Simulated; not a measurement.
Cell of tetragonal BaTiO3 (0 0 1) on cubic ScF3 (0 0 1) (film strained to the substrate, faces as cut; started ferromagnetic), with its geometry taken from a PBE run:

```yaml
crystal:
  lattice:
    - [4.06209, 0.00003, -0.15124]
    - [-0.00023, 4.06250, 0.00950]
    - [-1.02529, -0.27722, 26.83471]
  atoms:
    - { symbol: Sc, position: [0.84539, 0.91876, 0.03336], spin: 0.5 }
    - { symbol: F, position: [0.84715, 0.41866, 0.03433], spin: 0.5 }
    - { symbol: F, position: [0.34579, 0.92001, 0.03433], spin: 0.5 }
    - { symbol: Sc, position: [0.91948, 0.92328, 0.18683] }
    - { symbol: F, position: [0.91899, 0.42337, 0.18702] }
    - { symbol: F, position: [0.41962, 0.92253, 0.18702] }
    - { symbol: F, position: [0.88232, 0.92022, 0.11131] }
    - { symbol: Sc, position: [0.99603, 0.93198, 0.33872] }
    - { symbol: F, position: [0.99583, 0.43209, 0.33881] }
    - { symbol: F, position: [0.49639, 0.93160, 0.33940] }
    - { symbol: F, position: [0.95824, 0.92830, 0.26300] }
    - { symbol: Sc, position: [0.07436, 0.94912, 0.49141], spin: 0.5 }
    - { symbol: F, position: [0.07114, 0.44406, 0.48471], spin: 0.5 }
    - { symbol: F, position: [0.57804, 0.93285, 0.49887], spin: 0.5 }
    - { symbol: F, position: [0.03465, 0.93768, 0.41474] }
    - { symbol: Ba, position: [0.15609, 0.39024, 0.65487] }
    - { symbol: Ti, position: [0.62021, 0.86528, 0.58281], spin: 0.5 }
    - { symbol: O, position: [0.65400, 0.90680, 0.65124] }
    - { symbol: O, position: [0.61870, 0.42863, 0.58066], spin: 0.5 }
    - { symbol: O, position: [0.11241, 0.92238, 0.56810], spin: 0.5 }
    - { symbol: Ba, position: [0.22970, 0.40542, 0.80264] }
    - { symbol: Ti, position: [0.69410, 0.89870, 0.73034] }
    - { symbol: O, position: [0.73096, 0.90628, 0.80485] }
    - { symbol: O, position: [0.69265, 0.40575, 0.72870] }
    - { symbol: O, position: [0.19205, 0.90319, 0.72814] }
    - { symbol: Ba, position: [0.30229, 0.41406, 0.94812], spin: 0.5 }
    - { symbol: Ti, position: [0.76638, 0.91011, 0.87694] }
    - { symbol: O, position: [0.80841, 0.91428, 0.95995], spin: 0.5 }
    - { symbol: O, position: [0.76902, 0.41052, 0.88048] }
    - { symbol: O, position: [0.26960, 0.91069, 0.88056] }
```

Level of theory: PBE (plane waves to 420 eV, PAW). Spin–orbit coupling is left out. Its k-point mesh 6×6×1, Fermi–Dirac width 0.05 eV.

Give the plane-averaged electrostatic potential energy of an electron along the normal (the smooth PAW potential), about its mean over the cell.


```
z (Å) | V (eV)
    0.000 | ###################### 2.77
    0.298 | ################# -0.20
    0.595 | ###### -6.74
    0.893 |  -9.87
    1.190 | ##### -6.89
    1.488 | ################## 0.10
    1.785 | ######################### 4.51
    2.083 | ############################# 6.39
    2.380 | ############################# 6.78
    2.678 | ########################### 5.37
    2.975 | ########################## 4.72
    3.273 | ########################### 5.41
    3.570 | ############################## 6.88
    3.868 | ############################# 6.57
    4.166 | ########################## 4.63
    4.463 | ################# -0.14
    4.761 | ##### -6.79
    5.058 | ## -8.82
    5.356 | ######### -4.74
    5.653 | ##################### 2.21
    5.951 | ########################### 5.48
    6.248 | ############################## 7.03
    6.546 | ############################# 6.52
    6.843 | ########################## 5.14
    7.141 | ########################## 4.91
    7.438 | ############################ 5.97
    7.736 | ############################## 7.15
    8.034 | ############################ 6.07
    8.331 | ######################## 3.67
    8.629 | ############# -2.51
    8.926 | ### -8.15
    9.224 | ### -8.17
    9.521 | ############# -2.57
    9.819 | ######################## 3.71
   10.116 | ############################ 6.11
   10.414 | ############################## 7.14
   10.711 | ############################ 5.93
   11.009 | ########################## 4.82
   11.307 | ########################## 5.02
   11.604 | ############################# 6.35
   11.902 | ############################# 6.79
   12.199 | ########################### 5.20
   12.497 | #################### 1.27
   12.794 | ########## -4.41
   13.092 | ## -8.52
   13.538 | ########## -4.39
   13.836 | #################### 1.22
   14.133 | ########################## 4.87
   14.431 | ########################### 5.65
   14.728 | ####################### 3.43
   15.026 | ############## -1.68
   15.323 | ####### -5.74
   15.621 | ####### -5.67
   15.918 | ############# -2.38
   16.216 | ################### 0.92
   16.513 | ##################### 1.94
   16.811 | ################# -0.27
   17.109 | ########## -4.40
   17.406 | ##### -6.83
   17.704 | ####### -5.93
   18.001 | ############# -2.43
   18.299 | ################### 1.00
   18.596 | ###################### 2.85
   18.894 | ################### 0.91
   19.191 | ########## -4.45
   19.489 | ##### -7.31
   19.786 | ######## -5.40
   20.084 | ################# -0.45
   20.381 | ###################### 2.37
   20.679 | #################### 1.32
   20.977 | ############## -1.86
   21.274 | ######## -5.48
   21.572 | ###### -6.68
   21.869 | ########## -4.48
   22.167 | ################# -0.33
   22.464 | ###################### 2.45
   22.762 | ##################### 2.21
   23.059 | ############## -1.77
   23.357 | ###### -6.35
   23.654 | ##### -7.32
   23.952 | ########### -3.75
   24.249 | ################### 1.15
   24.547 | ################### 1.16
   24.845 | ################ -1.06
   25.142 | ########### -3.76
   25.440 | ####### -6.16
   25.737 | ####### -5.93
   26.035 | ############# -2.63
   26.332 | #################### 1.73
   26.630 | ####################### 3.21
```
